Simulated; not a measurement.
Consider a (10-10) superlattice of 2 layers of SiC and 8 of GaN (both in the wurtzite type), in-plane lattice that of SiC; the cell holds Si4C4Ga16N16 (SiC held in this type, which need not be the stable form).

These are PBE (plane waves to 420 eV, PAW) values and carry that method's errors. Scalar-relativistic, without spin–orbit coupling; PBE gaps are too small against experiment. Its k-point mesh 8×5×1, Fermi–Dirac width 0.01 eV.

### Question
Predict its period and gap.

### Answer
- period: 28.13 Å
- in-plane lattice vector: 3.092 Å
- strain of bulk GaN held on this lattice, in plane and along the normal: -3.92 and -3.23 %, then +2.36 %
- PBE gap of the superlattice over the mesh and listed points off it: 1.65 eV
